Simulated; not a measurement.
Structure of liquid or glassy (it is in mid-quench) Ti10Al12O38 (periodic cell): The frame is taken from the quench, at a set temperature of 2175 K (mean kinetic temperature of the ramp that ends there 2116 K), run with the CHGNet potential and a short-range wall. O atoms were pushed apart under 1.9 Å during the dynamics, to hinder bonds among them. The volume is set by the preparation, not predicted. It is a model cell: composition and starting density were chosen by hand, and all elements were melted together. The stretch lasted under a few ps.

```
Al6Ti5O19
1.0
    9.06602     0.00000     0.00000
    0.00000     9.06602     0.00000
    0.00000     0.00000     9.06602
Ti Al O
10 12 38
Direct
  0.38023   0.35708   0.39921
  0.20067   0.16685   0.21461
  0.55277   0.48176   0.09496
  0.41613   0.93512   0.82130
  0.63876   0.76225   0.03878
  0.51185   0.48665   0.69928
  0.25533   0.46349   0.93593
  0.72873   0.85934   0.47379
  0.97474   0.16165   0.94219
  0.93258   0.57268   0.08655
  0.29244   0.66034   0.21009
  0.88095   0.47806   0.79668
  0.28299   0.75119   0.55119
  0.95413   0.97452   0.60693
  0.10391   0.80713   0.82055
  0.81005   0.26257   0.22756
  0.98568   0.25558   0.49878
  0.98353   0.60559   0.44348
  0.50681   0.11717   0.09271
  0.73481   0.43284   0.46665
  0.96757   0.91752   0.23301
  0.41735   0.97882   0.43502
  0.16965   0.41435   0.77373
  0.18500   0.54730   0.08876
  0.61924   0.94082   0.11927
  0.15060   0.98475   0.18253
  0.11607   0.24543   0.36006
  0.80800   0.73402   0.15899
  0.29896   0.78585   0.89511
  0.58232   0.83042   0.86503
  0.16540   0.60031   0.54622
  0.12078   0.24772   0.02205
  0.88276   0.10579   0.15200
  0.70318   0.43499   0.68193
  0.62567   0.28733   0.12044
  0.92089   0.35882   0.93310
  0.94181   0.15214   0.69698
  0.45312   0.68985   0.65315
  0.94252   0.45233   0.25566
  0.28081   0.52738   0.35978
  0.88852   0.97220   0.39177
  0.76663   0.64868   0.45715
  0.97649   0.64912   0.88021
  0.73796   0.55964   0.99173
  0.37139   0.33141   0.11286
  0.39613   0.13261   0.29207
  0.77689   0.88871   0.65954
  0.60430   0.93901   0.34357
  0.93163   0.44419   0.56363
  0.40755   0.35469   0.59215
  0.37068   0.96210   0.61896
  0.03266   0.97192   0.90797
  0.46699   0.50830   0.90333
  0.57115   0.44039   0.37446
  0.05286   0.71657   0.25766
  0.31301   0.81956   0.36818
  0.12183   0.85953   0.62801
  0.49459   0.10296   0.90294
  0.48020   0.65928   0.16904
  0.79017   0.25280   0.41610
```

Calculation: PBE, scalar-relativistic without spin-orbit coupling (plane waves to 420 eV, PAW). Sampling: the zone centre alone; Fermi-Dirac width 0.1 eV; no spin polarisation.

Problem. What static pressure (without the ions' kinetic part) does the frame have on this sampling and cutoff?

Solution. -0.59 GPa

Problem. List the forces that the calculation returns.

Solution. 
| atom | Fx | Fy | Fz |
|---|---|---|---|
| Ti1 | 0.52 | 3.26 | -2.32 |
| Ti2 | 1.27 | -0.58 | -6.00 |
| Ti3 | -0.35 | -3.43 | -0.37 |
| Ti4 | 2.09 | -1.18 | -0.78 |
| Ti5 | -0.33 | 2.43 | 1.59 |
| Ti6 | -2.20 | 3.62 | 0.16 |
| Ti7 | 1.51 | -3.99 | -2.40 |
| Ti8 | -0.52 | -2.99 | -1.77 |
| Ti9 | -1.03 | -1.81 | -0.26 |
| Ti10 | 0.81 | 2.04 | 2.04 |
| Al11 | -2.57 | 1.37 | 3.57 |
| Al12 | 0.10 | 1.34 | -2.52 |
| Al13 | 0.27 | -0.83 | 0.12 |
| Al14 | -0.24 | -0.46 | 1.53 |
| Al15 | -0.13 | -0.61 | 1.84 |
| Al16 | -0.85 | 0.77 | -1.70 |
| Al17 | -2.72 | 1.87 | 3.11 |
| Al18 | 1.94 | -0.37 | -0.75 |
| Al19 | 2.10 | 1.22 | 1.21 |
| Al20 | 1.32 | 2.21 | 2.51 |
| Al21 | 0.83 | -1.92 | -2.99 |
| Al22 | 1.50 | -1.17 | -3.43 |
| O23 | 0.25 | 0.57 | 1.25 |
| O24 | -2.58 | 2.43 | 1.18 |
| O25 | -1.23 | 1.28 | -2.01 |
| O26 | -0.38 | 0.05 | 0.53 |
| O27 | -0.84 | 0.89 | 3.99 |
| O28 | 1.77 | 1.57 | -0.21 |
| O29 | -2.61 | 0.81 | -0.19 |
| O30 | -0.07 | 0.00 | -1.11 |
| O31 | -3.01 | 1.03 | 0.31 |
| O32 | 3.47 | -0.50 | 2.01 |
| O33 | 1.18 | -0.43 | -1.78 |
| O34 | -0.02 | 0.47 | 0.46 |
| O35 | 3.12 | -1.08 | 1.18 |
| O36 | -2.03 | 0.64 | 0.35 |
| O37 | 1.36 | 0.19 | -3.39 |
| O38 | 0.09 | -2.76 | -1.00 |
| O39 | -2.32 | -1.06 | -0.61 |
| O40 | 2.29 | -2.95 | -1.17 |
| O41 | 1.05 | -0.18 | 4.60 |
| O42 | 1.89 | 0.00 | -0.20 |
| O43 | 0.58 | 0.17 | -1.26 |
| O44 | -1.78 | -1.51 | 0.06 |
| O45 | -0.26 | 0.42 | -0.21 |
| O46 | 0.13 | -0.44 | 1.35 |
| O47 | 1.44 | 1.19 | -0.27 |
| O48 | -2.46 | 0.52 | 4.86 |
| O49 | 0.46 | -0.62 | -0.42 |
| O50 | -0.12 | -0.90 | 1.02 |
| O51 | 0.83 | 0.77 | -0.08 |
| O52 | 0.16 | -1.38 | -0.86 |
| O53 | -0.15 | -0.63 | -0.35 |
| O54 | -1.60 | -0.57 | -1.25 |
| O55 | -0.53 | 0.46 | 0.59 |
| O56 | 0.78 | 0.47 | 0.13 |
| O57 | -2.61 | 1.09 | 0.94 |
| O58 | -1.93 | -0.23 | 0.02 |
| O59 | 1.17 | 0.08 | -1.45 |
| O60 | 1.21 | -0.65 | 0.62 |
(forces in eV/Å)
